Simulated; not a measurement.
Starting geometry of a relaxation of a model of amorphous In$_{9}$Ga$_{9}$Zn$_{9}$O$_{37}$K$_{2}$, as a machine-learned potential (CHGNet) left it. It is a model cell: composition and starting density were chosen by hand, and all elements were melted together.

```yaml
crystal:
  lattice:
    - [9.51084, 0.00000, 0.00000]
    - [0.00000, 9.51084, 0.00000]
    - [0.00000, 0.00000, 9.51084]
  atoms:
    - { symbol: In, position: [0.04131, 0.98157, 0.00997] }
    - { symbol: In, position: [0.40984, 0.30713, 0.79986] }
    - { symbol: In, position: [0.45814, 0.14254, 0.11662] }
    - { symbol: In, position: [0.73164, 0.27848, 0.97937] }
    - { symbol: In, position: [0.27628, 0.82538, 0.49191] }
    - { symbol: In, position: [0.67305, 0.59429, 0.83364] }
    - { symbol: In, position: [0.01225, 0.79496, 0.71011] }
    - { symbol: In, position: [0.30964, 0.40670, 0.37298] }
    - { symbol: In, position: [0.12316, 0.16419, 0.63760] }
    - { symbol: Ga, position: [0.92929, 0.62634, 0.03189] }
    - { symbol: Ga, position: [0.66554, 0.91520, 0.96763] }
    - { symbol: Ga, position: [0.46771, 0.55186, 0.59466] }
    - { symbol: Ga, position: [0.35365, 0.83919, 0.12274] }
    - { symbol: Ga, position: [0.62334, 0.86449, 0.62357] }
    - { symbol: Ga, position: [0.03542, 0.76676, 0.29491] }
    - { symbol: Ga, position: [0.71708, 0.30754, 0.59634] }
    - { symbol: Ga, position: [0.45308, 0.50119, 0.08859] }
    - { symbol: Ga, position: [0.13996, 0.33942, 0.03931] }
    - { symbol: Zn, position: [0.26873, 0.66278, 0.86136] }
    - { symbol: Zn, position: [0.84150, 0.60344, 0.53422] }
    - { symbol: Zn, position: [0.46892, 0.11808, 0.50024] }
    - { symbol: Zn, position: [0.16308, 0.12929, 0.31281] }
    - { symbol: Zn, position: [0.98301, 0.41311, 0.77795] }
    - { symbol: Zn, position: [0.83257, 0.06718, 0.73444] }
    - { symbol: Zn, position: [0.99765, 0.43620, 0.32645] }
    - { symbol: Zn, position: [0.36066, 0.96617, 0.81015] }
    - { symbol: Zn, position: [0.65507, 0.38419, 0.29282] }
    - { symbol: O, position: [0.13294, 0.00469, 0.47318] }
    - { symbol: O, position: [0.43066, 0.53746, 0.78937] }
    - { symbol: O, position: [0.66507, 0.12361, 0.56776] }
    - { symbol: O, position: [0.16534, 0.45368, 0.20205] }
    - { symbol: O, position: [0.35500, 0.33908, 0.03309] }
    - { symbol: O, position: [0.53983, 0.92083, 0.12638] }
    - { symbol: O, position: [0.91034, 0.24986, 0.66546] }
    - { symbol: O, position: [0.01150, 0.71580, 0.48470] }
    - { symbol: O, position: [0.11794, 0.30752, 0.44755] }
    - { symbol: O, position: [0.34244, 0.12635, 0.67717] }
    - { symbol: O, position: [0.63550, 0.65684, 0.59944] }
    - { symbol: O, position: [0.49221, 0.50221, 0.28063] }
    - { symbol: O, position: [0.92225, 0.61124, 0.22914] }
    - { symbol: O, position: [0.68200, 0.37776, 0.77530] }
    - { symbol: O, position: [0.63991, 0.48305, 0.03257] }
    - { symbol: O, position: [0.37588, 0.66979, 0.03458] }
    - { symbol: O, position: [0.80471, 0.05438, 0.94666] }
    - { symbol: O, position: [0.16755, 0.32819, 0.82925] }
    - { symbol: O, position: [0.55287, 0.86820, 0.80969] }
    - { symbol: O, position: [0.31261, 0.60052, 0.49605] }
    - { symbol: O, position: [0.23244, 0.80048, 0.27073] }
    - { symbol: O, position: [0.06971, 0.73304, 0.94068] }
    - { symbol: O, position: [0.66770, 0.21655, 0.18680] }
    - { symbol: O, position: [0.94758, 0.90198, 0.19262] }
    - { symbol: O, position: [0.24595, 0.80391, 0.71449] }
    - { symbol: O, position: [0.28308, 0.98321, 0.00903] }
    - { symbol: O, position: [0.08042, 0.17287, 0.12837] }
    - { symbol: O, position: [0.49542, 0.36149, 0.55241] }
    - { symbol: O, position: [0.76454, 0.73921, 0.97948] }
    - { symbol: O, position: [0.04200, 0.00739, 0.78757] }
    - { symbol: O, position: [0.79625, 0.41965, 0.44053] }
    - { symbol: O, position: [0.81486, 0.88802, 0.63366] }
    - { symbol: O, position: [0.37183, 0.18134, 0.32113] }
    - { symbol: O, position: [0.53864, 0.16018, 0.91087] }
    - { symbol: O, position: [0.89507, 0.59442, 0.73526] }
    - { symbol: O, position: [0.93914, 0.42415, 0.98872] }
    - { symbol: O, position: [0.49020, 0.90125, 0.48577] }
    - { symbol: K, position: [0.84349, 0.07658, 0.36357] }
    - { symbol: K, position: [0.66757, 0.73603, 0.27588] }
```

Computed with PBE, scalar-relativistic without spin-orbit coupling (plane waves to 420 eV, PAW). Sampling: the zone centre alone; Fermi-Dirac width 0.02 eV; no spin polarisation. The cell may change its shape at fixed volume.

Neighbours within In-In 3.12 Å, In-Ga 2.90 Å, In-Zn 2.90 Å, In-O 2.62 Å, In-K 3.79 Å, Ga-Ga 2.68 Å, Ga-Zn 2.68 Å, Ga-O 2.52 Å, Ga-K 3.58 Å, Zn-Zn 2.68 Å, Zn-O 2.48 Å, Zn-K 3.58 Å, O-O 1.58 Å, O-K 3.23 Å, K-K 4.47 Å count as bonded. Two cations that share two anions don't count as bonded, nor two that share one unless they lie closer than In-In 3.04 Å, In-Ga 2.82 Å, In-Zn 2.82 Å, In-K 3.69 Å, Ga-Ga 2.61 Å, Ga-Zn 2.61 Å, Ga-K 3.48 Å, Zn-Zn 2.61 Å, Zn-K 3.48 Å, K-K 4.34 Å.

**Question.** What does the relaxation do?

**Answer.** The energy falls by 20 meV/atom in 23 steps, and the largest force component goes from 0.27 to 0.023 eV/Å. Self-consistency was reached. Stress components of up to 0.7 GPa stay. Mean coordination at one set of cut-offs (metal atoms count anions alone where O, N, F or Cl are present): In 5.89 to 5.56, Ga 4.22 to 4.56, Zn 4.11 to 4.33, O 3.78 to 3.78, K 6.00 to 5.00.

**Question.** Which 12 atoms move most, and how (Å, apart from the cell's own change and a common shift)?

**Answer.** 
```
atom     dx     dy     dz
----  -----  -----  -----
O45    0.04   0.79   0.31
O51    0.42   0.32   0.39
O35    0.22  -0.46  -0.37
Zn19   0.10  -0.50  -0.31
O55    0.36  -0.11  -0.43
O49   -0.36   0.25   0.33
Ga10  -0.53   0.06   0.04
In7   -0.07   0.05   0.51
K66   -0.22   0.29   0.32
O56   -0.19   0.17  -0.36
O40   -0.39   0.18  -0.09
Zn24   0.27   0.03   0.32
```
